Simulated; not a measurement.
## A computed series for ZrO2: response to strain

The parent structure is ZrO₂ (space group P4_2/nmc, No. 137; a = 3.621 Å, c = 5.284 Å). Axes: x, y, z lie along a, b, c of the conventional cell.

Strains are applied to the cell and any free atomic positions relax; under biaxial strain the out-of-plane vector relaxes too; under stress the whole cell relaxes.

Method: PBE, spin-orbit coupling left out, earlier PAW set.

Candidates:
(a) biaxial strain −2.33 %, plane normal [001], relaxed out of plane
(b) uniaxial stress, 2 GPa tension along z
(c) tensor shear ε_xz = −0.76 %

Before the change:

```
Property   Result
--------  -------
Band gap  4.04 eV
```

Q: Order them by band gap, highest first.

A: (a) biaxial strain −2.33 %, plane normal [001], relaxed out of plane (4.25 eV), (b) uniaxial stress, 2 GPa tension along z (4.09 eV), (c) tensor shear ε_xz = −0.76 % (4.05 eV)

Stability under load was not tested beyond the relaxation. This is not the structure that ZrO2 has at room temperature and ambient pressure.
